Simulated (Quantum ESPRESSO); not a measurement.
Input and output of a self-consistent single point for a defect of Cu (1 atoms in the cell) (Quantum ESPRESSO).

Computed with LDA (PZ), GBRV 1.5 ultrasoft (LDA) pseudopotentials (plane waves; Quantum ESPRESSO 7.5).

The change in words: 2 x 1 x 1 supercell, one Cu atom taken out, nothing relaxed; K_POINTS: automatic 14 14 14 0 0 0 → automatic 7 14 14 0 0 0. Reference geometry:
```xyz
1
Lattice="1.4551 -1.4551 1.3663 1.4551 1.4551 1.3663 -1.4551 -1.4551 1.3663" Properties=species:S:1:pos:R:3 pbc="T T T"
Cu     0.0000     0.0000     0.0000
```

Reference input (self-consistent single point, DFT, LDA (PZ), plane waves, GBRV 1.5 ultrasoft (LDA) pseudopotentials): ecutwfc = 50 Ry; ecutrho = 400 Ry; occupations = smearing; smearing = gaussian; degauss = 0.0073499 Ry; potentials = {Cu: cu_lda_v1.2.uspp.F.UPF}; K_POINTS = automatic 14 14 14 0 0 0; conv_thr = 1e-10 Ry; mixing_beta = 0.4. This run's input differs from it in these lines:

```diff
@@ -9,5 +9,3 @@
 &system
-    ibrav = 7,
-    A = 2.91016400,
-    C = 2.73264400,
+    ibrav = 0,
     nat = 1,
@@ -26,6 +24,10 @@
 Cu    63.5460  cu_lda_v1.2.uspp.F.UPF
+CELL_PARAMETERS angstrom
+  -2.91016400     2.91016400     2.73264400
+   1.45508200    -1.45508200     1.36632200
+   1.45508200     1.45508200    -1.36632200
 ATOMIC_POSITIONS angstrom
-Cu    0.00000000    0.00000000    0.00000000
+Cu   -1.45508200    1.45508200    1.36632200
 K_POINTS automatic
-14 14 14  0 0 0
+7 14 14  0 0 0
```

Output (repeated stretches shortened):

```
     Self-consistent Calculation

     iteration #  1     ecut=    50.00 Ry     beta= 0.40

     total energy              =    -398.97162138 Ry
     estimated scf accuracy    <       9.65816246 Ry

     iteration #  2     ecut=    50.00 Ry     beta= 0.40

     total energy              =    -403.23628989 Ry
     estimated scf accuracy    <       6.85942698 Ry

     iteration #  3     ecut=    50.00 Ry     beta= 0.40

     total energy              =    -403.52245763 Ry
     estimated scf accuracy    <       1.18597495 Ry

   [... 19 blocks of this kind left out ...]

     iteration # 23     ecut=    50.00 Ry     beta= 0.40

     total energy              =    -403.45825626 Ry
     estimated scf accuracy    <          4.2E-10 Ry

     iteration # 24     ecut=    50.00 Ry     beta= 0.40
     End of self-consistent calculation

     Number of k-points >= 100: set verbosity='high' to print the bands.

     the Fermi energy is     5.2701 ev

!    total energy              =    -403.45825626 Ry
     estimated scf accuracy    <          5.3E-11 Ry
     smearing contrib. (-TS)   =      -0.00009216 Ry
     internal energy E=F+TS    =    -403.45816410 Ry

     convergence has been achieved in  24 iterations

     Forces acting on atoms (cartesian axes, Ry/au):

     atom    1 type  1   force =     0.00000000    0.00000000    0.00000000

     Total force =     0.000000     Total SCF correction =     0.000000

          total   stress  (Ry/bohr**3)                   (kbar)     P=     -118.96
  -0.00132198   0.00000000   0.00000000         -194.47        0.00        0.00
   0.00000000  -0.00056772   0.00025730            0.00      -83.51       37.85
   0.00000000   0.00025730  -0.00053629            0.00       37.85      -78.89

   JOB DONE.
```

The run converged in 24 iterations. Against the reference run the free energy rises by 1.18 eV/atom. This is not the formation energy of an isolated vacancy: the supercell has only two sites, so taking out one atom and repeating the cell removes every second atomic plane, half of the crystal.

The host is a body-centred tetragonal cell, not copper's stable fcc phase. The starting cell comes from a database of computed structures (which also holds hypothetical and non-ambient phases and stackings), without a prior relaxation at this level. Its lattice was rescaled by up to half a per cent. Spin polarisation is off.

Cost on one core of a shared machine: roughly 5 min.
